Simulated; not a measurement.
Coverage and cell size: S on the 1x1 (0001) surface of hexagonal WC (cut with top plane W), one adsorbate a cell, in each cell the lowest of the starts that converged. Energies against ⅛ S8(g), without dispersion, zero-point or thermal terms; small cells hold the layer to their symmetry. A negative adsorption energy means that the adsorbate is more stable on the surface than in its reference.

The numbers are results of PBE (plane waves to 420 eV, PAW), not measurements.

```json
[
 {"area an adsorbate, end state": "7 Å², bonded to 3 W", "atoms": "8", "E_ads (eV)": "-2.47", "height (Å)": "1.67", "Δ work function (eV)": "?", "rough cost": "about 2.2 core-minutes (a rough figure)"},
 {"area an adsorbate, end state": "15 Å², bonded to 3 W", "atoms": "15", "E_ads (eV)": "-3.09", "height (Å)": "1.70", "Δ work function (eV)": "0.25", "rough cost": "very roughly 8 core-minutes"},
 {"area an adsorbate, end state": "30 Å², bonded to 3 W", "atoms": "29", "E_ads (eV)": "?", "height (Å)": "1.72", "Δ work function (eV)": "0.13", "rough cost": "about 20 core-minutes (a rough figure)"}
]
```

Question: Some entries are withheld; supply them.

Answer: 
- 7 Å², bonded to 3 W, Δ work function (eV): 0.03
- 30 Å², bonded to 3 W, E_ads (eV): -3.51
